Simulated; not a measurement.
**How the lattice constant a of CdS (Fm-3m, No. 225; start mp-370; another space group than a measured phase of this formula) moves with the method**

No measured value is used here.

```csv
level (code),value (Å)
LDA,5.339
PBE,5.495
PBE-D3(BJ),5.422
HSE06,…
```

### Question
Fill in the missing entries.

### Answer

- HSE06, value (Å): 5.453

LDA, PBE, PBE-D3(BJ), HSE06: the relaxation could not lower the start's symmetry, so the cell can be a saddle point above a distorted one. K meshes differ between the levels. The program's density-functional and Hartree–Fock values are scalar-relativistic unless marked +SOC, with PAW data made under PBE.

A start named mp-… is a Materials Project structure, which can be a computed phase never made.
